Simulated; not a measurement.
# Effect of uniaxial strain ε_zz = +1.50 % on In2HgTe4

Start from In$_{2}$HgTe$_{4}$ (space group I-4, No. 82; a = 6.231 Å, c = 12.405 Å). Axes: x, y, z lie along a, b, c of the conventional cell.

Perturbation: the cell is stretched by 1.50 % along z with no lateral relaxation, atoms relaxed at fixed cell.

The values are results of PBEsol (PAW, no SOC), not measurements. k-mesh 8×8×8 (Γ-centred); smearing 0.05 eV (Fermi–Dirac).

The volume per atom goes up by 0.516 Å³, from 34.41 Å³ to 34.92 Å³ and the space group stays I-4 (No. 82). The shortest interatomic distance increases by 0.0065 Å, from 2.805 Å to 2.812 Å and the energy increases by 1.0 meV/atom. The pressure (mean of the normal stresses, compression positive) goes from zero to -0.40 GPa and the band gap drops by 0.013 eV, from 0.50 eV to 0.48 eV. The gap character is still direct at Γ and the width of the top valence band drops by 0.06 eV (1.12 eV → 1.06 eV). The electron mass becomes 0.092 mₑ along z, 0.048 mₑ across (at Γ) (base: 0.096 mₑ along c, 0.047 mₑ across (at Γ)) and the valence-band top at Γ (three highest levels, from the VBM) becomes 0.00, 0.00, -0.27 eV (base: 0.00, 0.00, -0.28 eV). The largest internal atomic displacement is 0.017 Å and the stress (xx, yy, zz, yz, xz, xy; compression positive) is (-0.30, -0.30, -0.58, 0.00, 0.00, 0.00) GPa.

Final structure:

```xyz
7
Lattice="-3.1157 3.1157 6.2954 3.1157 -3.1157 6.2954 3.1157 3.1157 -6.2954" Properties=species:S:1:pos:R:3 pbc="T T T"
In     0.0000     3.1157     3.1477
Hg     0.0000     0.0000     0.0000
Te     1.7451     1.3896     1.7460
Te     1.3896     4.4863    -1.7460
Te     1.3706     1.7261     8.0414
Te     1.7261    -1.3706     4.5493
In     0.0000     0.0000     6.2954
```

Cost of the whole job for the changed cell (relaxation, final SCF and bands): about 7 core-minutes (a rough figure).

Spin-orbit coupling, missing from the scalar runs, can matter with Hg and Te. Masses are band curvatures over ±0.01 Å⁻¹ around the edge. No phonon test of stability was made.
